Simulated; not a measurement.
**Unnamed-code run on ZnCu2SnS4 (P1, 8 atoms in the cell): self-consistent single point**

Computed with PBEsol, PAW files made with PBE (plane waves; the unnamed code).

This input was run:

Unnamed-code input:
```yaml
crystal:
  lattice:
    - [-2.705145, 2.705145, 5.411210]
    - [2.705145, -2.705145, 5.411210]
    - [2.705145, 2.705145, -5.411210]
  atoms:
    - { symbol: Zn, position: [0.758780, 0.262696, 0.519667] }
    - { symbol: Cu, position: [-0.001160, -0.009667, -0.000447] }
    - { symbol: Cu, position: [0.257982, 0.752267, 0.510578] }
    - { symbol: Sn, position: [0.493501, 0.505235, -0.000973] }
    - { symbol: S, position: [0.368956, 0.366560, 0.479399] }
    - { symbol: S, position: [0.627771, 0.094036, 0.977701] }
    - { symbol: S, position: [0.878009, 0.895798, 0.515444] }
    - { symbol: S, position: [0.116161, 0.633075, -0.001368] }
basis:
  ecutwfc: 420.0
kpoints:
  mp_grid: { grid: [4, 4, 5] }
hamiltonian:
  xc: pbesol
  pseudopotentials: { paw: { folder: ./paw }, kind: paw }
scf:
  occupations: { method: cold, width: 0.136 }
output:
  forces: true
  eigenvalues: true
  stress: true
```

Log, with long lists cut:

```
Pseudopotentials: kind: paw
Pseudopotential: Zn, paw, valence charge 12
Pseudopotential: Cu, paw, valence charge 19
Pseudopotential: Sn, paw, valence charge 14
Pseudopotential: S, paw, valence charge 6
Crystal: 8 atoms, lattice volume = 158.393 Å³
Basis set: ecut = 420 eV, 3067 PW (Γ), exchange–correlation on 90×90×90 points (8 copies of the dense FFT grid, shifted against one another)
Bands: 53, of which v1, the nominal top of the filled ones, is band 44 counted from 1 (43 counted from 0)
Symmetry: 1 space group operations
Space group: P1 (ITA 1), of the structure as read, at distance tolerance 5.4e-5 Å
k-points: 42 of 80 (time reversal used)
PAW frozen core: Zn, regenerated for the run's functional, and the local potential with it
PAW frozen core: Cu, regenerated for the run's functional, and the local potential with it
PAW frozen core: Sn, regenerated for the run's functional, and the local potential with it
PAW frozen core: S, regenerated for the run's functional, and the local potential with it
Initial density: superposition of atomic densities (chi_scale 0.1, normalization cell, long waves kept (reshape's long-wave potential 0.01 eV rms))
Initial wavefunctions: pseudopotential atomic-orbital guess
Eigensolver: davidson
Functional: x = pbesol(κ = 0.804, μ = 0.12345679012345678), c = pbesol(β = 0.046)
SCF iter   1: F=—  HF=-25951.821227 eV  |F-HF|=—  |Δ(HF+E_count)|=         —  Δρ=4.32e-2  dr2=2.07e0  ethr=3.10e-3  ⟨swp⟩=8.2  Hψ=9914  notcnv=0
all-band conjugate gradients solve this SCF's bands
preconditioner: auto → Resta (q_TF=auto, 2.474 Å⁻¹)
SCF iter   2: F=—  HF=-25951.574209 eV  |F-HF|=—  |Δ(HF+E_count)|=   3.10e-1  S|Δr|=   1.60e-1  Δρ=1.79e-2  dr2=4.98e-1  ethr=2.35e-3  ⟨swp⟩=2.0  Hψ=3885  notcnv=0  defer=148
SCF iter   3: F=—  HF=-25951.564303 eV  |F-HF|=—  |Δ(HF+E_count)|=   7.00e-2  S|Δr|=   1.54e-1  Δρ=1.43e-2  dr2=2.07e-1  ethr=5.65e-4  ⟨swp⟩=2.0  Hψ=3926  notcnv=0  defer=149
SCF iter   4: F=—  HF=-25951.403944 eV  |F-HF|=—  |Δ(HF+E_count)|=   4.52e-2  S|Δr|=   2.91e-1  Δρ=3.17e-3  dr2=1.05e-2  ethr=2.35e-4  ⟨swp⟩=2.0  Hψ=3432  notcnv=0  defer=149
SCF iter   5: F=—  HF=-25951.406283 eV  |F-HF|=—  |Δ(HF+E_count)|=   2.45e-3  S|Δr|=   5.77e-5  Δρ=1.07e-3  dr2=1.95e-3  ethr=1.19e-5  ⟨swp⟩=2.0  Hψ=3558  notcnv=0  defer=149
SCF iter   6: F=—  HF=-25951.400654 eV  |F-HF|=—  |Δ(HF+E_count)|=   9.90e-4  S|Δr|=   1.64e-2  Δρ=1.07e-3  dr2=9.32e-4  ethr=2.22e-6  ⟨swp⟩=2.0  Hψ=3210  notcnv=0  defer=149
SCF iter   7: F=—  HF=-25951.403659 eV  |F-HF|=—  |Δ(HF+E_count)|=   3.21e-4  S|Δr|=   8.42e-3  Δρ=2.14e-4  dr2=7.40e-5  ethr=1.06e-6  ⟨swp⟩=2.0  Hψ=3840  notcnv=0  defer=149
SCF iter   8: F=—  HF=-25951.402782 eV  |F-HF|=—  |Δ(HF+E_count)|=   1.05e-4  S|Δr|=   2.39e-3  Δρ=7.08e-5  dr2=8.24e-6  ethr=8.41e-8  ⟨swp⟩=2.0  Hψ=3210  notcnv=0  defer=149
SCF iter   9: F=—  HF=-25951.403048 eV  |F-HF|=—  |Δ(HF+E_count)|=   1.85e-5  S|Δr|=   6.58e-4  Δρ=2.44e-5  dr2=6.85e-7  ethr=9.36e-9  ⟨swp⟩=2.0  Hψ=3461  notcnv=0  defer=149
SCF iter  10: F=—  HF=-25951.403258 eV  |F-HF|=—  |Δ(HF+E_count)|=   4.93e-8  S|Δr|=   5.31e-4  Δρ=1.71e-5  dr2=2.74e-7  ethr=7.78e-10  ⟨swp⟩=2.0  Hψ=3883  notcnv=0  defer=149
SCF iter  11: F=-25951.403233 eV  HF=-25951.403233 eV  |F-HF|=5.80e-9  |Δ(HF+E_count)|=   2.09e-7  S|Δr|=   6.33e-5  Δρ=3.88e-6  dr2=1.59e-8  ethr=1.14e-10  ⟨swp⟩=11.2  Hψ=11653  notcnv=0
Mixer restart at iter 11: flushing history
SCF iter  12: F=—  HF=-25951.522697 eV  |F-HF|=—  |Δ(HF+E_count)|=         —  Δρ=3.38e-4  dr2=1.30e-4  ethr=1.80e-11  ⟨swp⟩=2.0  Hψ=3211  notcnv=0
SCF iter  13: F=—  HF=-25951.522695 eV  |F-HF|=—  |Δ(HF+E_count)|=   1.53e-6  S|Δr|=   8.32e-7  Δρ=2.42e-4  dr2=4.61e-5  ethr=1.80e-11  ⟨swp⟩=5.0  Hψ=8192  notcnv=0
SCF iter  14: F=—  HF=-25951.522681 eV  |F-HF|=—  |Δ(HF+E_count)|=   1.39e-5  S|Δr|=   3.00e-7  Δρ=2.82e-5  dr2=1.74e-6  ethr=1.80e-11  ⟨swp⟩=4.0  Hψ=6650  notcnv=0
SCF iter  15: F=—  HF=-25951.522681 eV  |F-HF|=—  |Δ(HF+E_count)|=   9.52e-8  S|Δr|=   2.62e-8  Δρ=1.08e-5  dr2=3.22e-7  ethr=1.80e-11  ⟨swp⟩=3.1  Hψ=4807  notcnv=0
SCF iter  16: F=-25951.522681 eV  HF=-25951.522681 eV  |F-HF|=7.79e-9  |Δ(HF+E_count)|=   6.33e-8  S|Δr|=   1.80e-8  Δρ=4.72e-6  dr2=2.53e-8  ethr=1.80e-11  ⟨swp⟩=5.8  Hψ=9800  notcnv=0
SCF 1 converged in 16 iterations: F = -25951.522681 eV  dr2 = 2.53e-8
SCF converged after 16 iterations
Stability not checked (fill_not_monotonic)
Free energy (F): -25951.522681 eV
F+E_penalty+E_count: -25951.522682 eV  (lagrangian_ev)
Harris-Foulkes:  -25951.522681 eV  (|F-HF|=7.79e-9)
Internal energy: -25951.522681 eV  (E = F + TS)
E sigma→0 (E₀):  -25951.522681 eV
Fermi energy:    8.153943 eV
Smearing:        width narrowed from 0.1360 eV (input) to 0.0301 eV after iteration 11, whose occupations did not sum to the number of electrons (Fermi level …
Step filling:    the computed levels leave a gap of 0.2127 eV = 7.1 smearing widths
--- Per-component energies (eV) ---
  E_band       = -1104.637306
  E_kinetic    = 1260.962252
  E_local      = -16237.266948  (includes V_loc(G=0)·N_el)
  E_nonlocal   = 2901.618790
  E_hartree    = 6941.075530
  E_xc         = -689.634386
  E_vxc        = -637.368540  (∫ρ·V_xc dr)
  E_paw        = -12090.380642  (= ΣΔE_a)
  E_vpaw       = -2274.728812  (= ΣTr[D̂ρ^β])
  E_aug_tail   = 0.001973  (compensation charges beyond the density's cutoff)
  E_ewald      = -8039.641649
  E_core_change = 1.742398  (= ΣΔE_core)
  E_smearing   = 0.000000  (= −TS)
  E_closure    = 0.000000  (closes the sum)
  E_count      = -0.000001  (occupations off the electron count; not in F)
  Σ components = -25951.522681   (vs F -25951.522681, Δ=0.00e0)
--- Forces (eV/Å), atoms counted from 1 ---
  atom   1  Zn    -0.41406514    -0.52994942     0.18439327
  atom   2  Cu     0.08882034    -0.12413927     0.33973771
  atom   3  Cu    -0.08164187    -0.25771390    -0.19126907
  atom   4  Sn    -0.82339540     0.74994101     0.12774521
  atom   5  S      0.00081593    -0.59982910     0.19529574
  atom   6  S      0.74950145     0.07353466    -0.04308763
  atom   7  S     -0.34253945     0.86272065     0.08760517
  atom   8  S      0.82249951    -0.17457624    -0.70041548
  max |Σ_I F_I| component: 1.16e-5 eV/Å
--- Stress (GPa, compression-positive) ---
       -0.888240      -0.503513       0.106725
       -0.503513      -0.516270       1.270019
        0.106725       1.270018      -0.578318
  P = ⅓ Tr σ = -0.6609 GPa (-6.609 kbar)
  The stress holds the Pulay correction. Without it, at fixed plane waves, as pw.x and ABINIT print it: P = -0.7167 GPa
--- Band table (eV; the first three rows and the last of 42) ---
  k-point 0: bands = ["-103.4669", "-103.3007", "-61.0721", "-61.0194", "-60.9510", "-60.8812", "-60.8560", "-60.8123", "-14.2041", "-14.1737", "-14.1478", "-14.0880", "-14.0792", "-6.5902", "-5.1395", "-4.9411", "-4.8618", "-0.1330", "0.8028", [...]
  k-point 1: bands = ["-103.4669", "-103.3007", "-61.0721", "-61.0195", "-60.9510", "-60.8812", "-60.8560", "-60.8123", "-14.2044", "-14.1739", "-14.1481", "-14.0877", "-14.0789", "-6.3866", "-5.2016", "-5.1212", "-4.9061", "-0.0636", "0.8086", [...]
  k-point 2: bands = ["-103.4669", "-103.3008", "-61.0721", "-61.0195", "-60.9510", "-60.8812", "-60.8560", "-60.8123", "-14.2051", "-14.1740", "-14.1486", "-14.0871", "-14.0784", "-5.9569", "-5.3567", "-5.3079", "-5.0653", "-0.1617", "0.8018", [...]
  k-point 41: bands = ["-103.4669", "-103.3007", "-61.0721", "-61.0195", "-60.9510", "-60.8812", "-60.8560", "-60.8123", "-14.2041", "-14.1736", "-14.1477", "-14.0880", "-14.0791", "-6.0901", "-5.6651", "-5.0173", "-5.0030", "-0.1761", "0.7544", [...]
```

The run converged in 16 iterations.

The starting cell comes from a database of computed structures (which also holds hypothetical and non-ambient phases and stackings), without a prior relaxation at this level. Its atoms were displaced at random from the sites of space group no. 82. Spin polarisation is off. Forces in this geometry exceed 1 eV/Å. The unnamed code's pressure includes its estimate of the finite-basis (Pulay) stress.

Cost on one core of a shared machine: roughly 90 s.
